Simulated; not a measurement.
Starting geometry of a relaxation of a model of amorphous Zr20O41Zn, as a machine-learned potential (CHGNet) left it. It is a model cell: composition and starting density were chosen by hand, and all elements were melted together.

```yaml
crystal:
  lattice:
    - [9.27108, 0.00000, 0.00000]
    - [0.00000, 9.27108, 0.00000]
    - [0.00000, 0.00000, 9.27108]
  atoms:
    - { symbol: Zr, position: [0.27806, 0.76823, 0.71684] }
    - { symbol: Zr, position: [0.07674, 0.74147, 0.02870] }
    - { symbol: Zr, position: [0.45145, 0.78679, 0.32938] }
    - { symbol: Zr, position: [0.17132, 0.08349, 0.86814] }
    - { symbol: Zr, position: [0.30973, 0.15893, 0.20652] }
    - { symbol: Zr, position: [0.59021, 0.26138, 0.91778] }
    - { symbol: Zr, position: [0.41171, 0.52341, 0.10805] }
    - { symbol: Zr, position: [0.80513, 0.65983, 0.48922] }
    - { symbol: Zr, position: [0.10406, 0.51502, 0.30083] }
    - { symbol: Zr, position: [0.92679, 0.42517, 0.91250] }
    - { symbol: Zr, position: [0.72103, 0.02726, 0.43435] }
    - { symbol: Zr, position: [0.55896, 0.55501, 0.72539] }
    - { symbol: Zr, position: [0.96274, 0.27955, 0.52202] }
    - { symbol: Zr, position: [0.89531, 0.06685, 0.12572] }
    - { symbol: Zr, position: [0.37187, 0.11863, 0.56302] }
    - { symbol: Zr, position: [0.63302, 0.35991, 0.34703] }
    - { symbol: Zr, position: [0.22249, 0.41007, 0.71416] }
    - { symbol: Zr, position: [0.48325, 0.92172, 0.96738] }
    - { symbol: Zr, position: [0.79580, 0.88588, 0.81046] }
    - { symbol: Zr, position: [0.07570, 0.90396, 0.45383] }
    - { symbol: O, position: [0.42713, 0.29200, 0.68809] }
    - { symbol: O, position: [0.15077, 0.18366, 0.65310] }
    - { symbol: O, position: [0.28642, 0.79745, 0.47710] }
    - { symbol: O, position: [0.15295, 0.61582, 0.83425] }
    - { symbol: O, position: [0.23842, 0.66993, 0.19235] }
    - { symbol: O, position: [0.73975, 0.22468, 0.52765] }
    - { symbol: O, position: [0.95546, 0.08882, 0.38246] }
    - { symbol: O, position: [0.72147, 0.14547, 0.24907] }
    - { symbol: O, position: [0.39440, 0.14272, 0.98624] }
    - { symbol: O, position: [0.26196, 0.37995, 0.19965] }
    - { symbol: O, position: [0.86486, 0.70176, 0.94350] }
    - { symbol: O, position: [0.42618, 0.95885, 0.19139] }
    - { symbol: O, position: [0.24600, 0.86805, 0.94982] }
    - { symbol: O, position: [0.65026, 0.50289, 0.52650] }
    - { symbol: O, position: [0.69555, 0.78381, 0.33973] }
    - { symbol: O, position: [0.12765, 0.31096, 0.89674] }
    - { symbol: O, position: [0.49662, 0.55575, 0.31230] }
    - { symbol: O, position: [0.70637, 0.42637, 0.83344] }
    - { symbol: O, position: [0.23122, 0.06399, 0.39251] }
    - { symbol: O, position: [0.35558, 0.57266, 0.63507] }
    - { symbol: O, position: [0.10242, 0.89692, 0.66874] }
    - { symbol: O, position: [0.35355, 0.99436, 0.74678] }
    - { symbol: O, position: [0.88265, 0.43788, 0.37373] }
    - { symbol: O, position: [0.57710, 0.36273, 0.12258] }
    - { symbol: O, position: [0.83059, 0.24051, 0.98702] }
    - { symbol: O, position: [0.97236, 0.85854, 0.19068] }
    - { symbol: O, position: [0.48895, 0.75647, 0.80913] }
    - { symbol: O, position: [0.11888, 0.11441, 0.10379] }
    - { symbol: O, position: [0.46116, 0.23396, 0.38174] }
    - { symbol: O, position: [0.52155, 0.72263, 0.09172] }
    - { symbol: O, position: [0.52064, 0.95712, 0.48582] }
    - { symbol: O, position: [0.15519, 0.39898, 0.48223] }
    - { symbol: O, position: [0.73616, 0.69801, 0.69378] }
    - { symbol: O, position: [0.00537, 0.52727, 0.09997] }
    - { symbol: O, position: [0.84975, 0.89622, 0.56321] }
    - { symbol: O, position: [0.71662, 0.93358, 0.03416] }
    - { symbol: O, position: [0.63462, 0.05004, 0.81807] }
    - { symbol: O, position: [0.96811, 0.41816, 0.69416] }
    - { symbol: O, position: [0.01836, 0.68433, 0.43066] }
    - { symbol: O, position: [0.97371, 0.97578, 0.90768] }
    - { symbol: O, position: [0.43235, 0.45269, 0.89824] }
    - { symbol: Zn, position: [0.74556, 0.74289, 0.12626] }
```

The numbers are results of PBE, scalar-relativistic without spin-orbit coupling (plane waves to 420 eV, PAW), not measurements. Sampling: the zone centre alone; Fermi-Dirac width 0.02 eV; no spin polarisation. The cell may change its shape at fixed volume.

Cut-offs for bonds: Zr-Zr 3.41 Å, Zr-O 2.82 Å, Zr-Zn 3.05 Å, O-O 1.58 Å, O-Zn 2.26 Å, Zn-Zn 2.68 Å. Two cations that share two anions don't count as bonded, nor two that share one unless they lie closer than Zr-Zr 3.32 Å, Zr-Zn 2.96 Å, Zn-Zn 2.61 Å.

Question: What does the relaxation do?

Answer: The energy falls by 22 meV/atom in 24 steps, and the largest force component goes from 0.64 to 0.022 eV/Å. Self-consistency was reached. Stress components of up to 0.3 GPa stay. Mean coordination at one set of cut-offs (metal atoms count anions alone where O, N, F or Cl are present): Zr 6.70 to 6.40, O 3.37 to 3.22, Zn 4.00 to 4.00.

Question: Which 6 atoms move most, and how (Å, apart from the cell's own change and a common shift)?

Answer: 
| atom | dx | dy | dz |
|---|---|---|---|
| O57 | 0.65 | 0.50 | -0.30 |
| O22 | -0.64 | -0.49 | -0.20 |
| O56 | -0.33 | -0.37 | -0.64 |
| O28 | -0.08 | -0.58 | -0.35 |
| O21 | -0.51 | -0.24 | -0.25 |
| O29 | 0.54 | -0.08 | 0.24 |
